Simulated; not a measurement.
Surface dipole of C on the unreconstructed (111) surface of fcc Cu against coverage, at the site 'hollow Cu-Cu-Cu over Cu at depth 4.1 Å', the lowest in the largest cell among the sites where it stayed whole and in place in three cells or more (slabs this thin don't tell apart sites within some 0.05 eV). Each cell holds one C; the change of the work function counts from the clean slab in the same cell, the adsorption energy from an atom of graphite (no zero-point or thermal terms).

Calculation: PBE (plane waves to 420 eV, PAW).

Slabs of 4 planes (6.2 Å), the lower half held, dipole-corrected, Fermi-Dirac smearing 0.1 eV, no spin-orbit coupling. All moments started from zero, so magnetic states were not searched for. A positive E_ads means that the adsorbed atom lies above graphite in energy.

```json
[
 {"area an adsorbate A (Å²)": "22.8", "k-mesh": "6x6", "Δφ (eV)": "0.86", "E_ads (eV)": "2.99", "height (Å)": "1.03", "moment of the cell (μB)": "0.00"},
 {"area an adsorbate A (Å²)": "11.4", "k-mesh": "6x12", "Δφ (eV)": "1.39", "E_ads (eV)": "3.56", "height (Å)": "1.12", "moment of the cell (μB)": "0.00"},
 {"area an adsorbate A (Å²)": "5.7", "k-mesh": "12x12", "Δφ (eV)": "2.20", "E_ads (eV)": "4.14", "height (Å)": "1.38", "moment of the cell (μB)": "0.00"}
]
```

Problem. Work out the dipole that each adsorbate adds along the outward normal, from the Helmholtz relation, and say how it changes with coverage.

Solution. A sheet of dipoles p at n = 1/A per area shifts the vacuum level, Δφ = −e n p/ε₀, so p = −ε₀ A Δφ/e with ε₀ = 0.005526 e/(V·Å) and 1 e·Å = 4.803 D. A = 22.8 Å²: p = -0.108 e·Å = -0.52 D. A = 11.4 Å²: p = -0.088 e·Å = -0.42 D. A = 5.7 Å²: p = -0.069 e·Å = -0.33 D. The dipole points into the surface at the lowest coverage (positive end inward, raising the work function) and keeps 64 % of that size in the densest layer.

Topping's model of dipoles that weaken each other is not fitted: it wants three cells n × n with a clear dipole that keeps its sign and shrinks with coverage.

Binding. From the thinnest to the densest layer E_ads moves by 1.14 eV: binding is weaker in the densest layer. The k-meshes sample the three cells equally densely, but the slabs are thin, which leaves some hundredths of an eV open.
